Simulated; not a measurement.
Where the default PAW files enter, the runs use the earlier of the program's two default sets.

By PBEsol, the system below comes out a metal.

```
Ru
1.0
    4.26810     0.00000     0.00000
    0.00000     4.69010     0.00000
    0.00000     2.34505     1.35392
Ru
2
Direct
  0.75000   0.66667   0.00000
  0.25000   0.33333   0.00000
```

Space group of this cell: P6_3/mmc, hcp (Mg type). The cell is taken as given; by PBEsol its mean pressure is -5.7 GPa.

All values below come from PBEsol (plane waves, PAW).

The current runs along the normal of the first two printed vectors; no spin-orbit coupling. The conductance is averaged over 0.1 eV about the Fermi level. Scaled by the factor s: all lengths (ions clamped). The meshes follow the cell: 14×42×42 and 22×20 across at s = 0.98, 14×42×42 and 22×20 across at s = 1.00, 14×40×40 and 22×20 across at s = 1.02.

```
s     mean pressure (GPa)  ballistic conductance per area (both spins) (× 10¹⁵ S/m²)
----  -------------------  ---------------------------------------------------------
0.98                 16.8                                                       1.53
1.00                 -5.7                                                       1.45
1.02                -22.1                                                          ?
```

Problem. Take the slope of the ballistic conductance per area (both spins) against ln s from the two given rows, extrapolate to s = 1.02, and say what the run there gives.

Solution. Slope = (1.53 − 1.45) / ln 0.98 = -3.96 × 10¹⁵ S/m². The line gives 1.45 + (-3.96) × ln 1.02 = 1.37 × 10¹⁵ S/m². The run gives 1.39 × 10¹⁵ S/m², 0.02 × 10¹⁵ S/m² over the line. So small a difference can't be read as curvature: channels are whole numbers at each point of the 22×20 mesh across, and no denser mesh was run to show the scatter. Within that, the run follows the line.
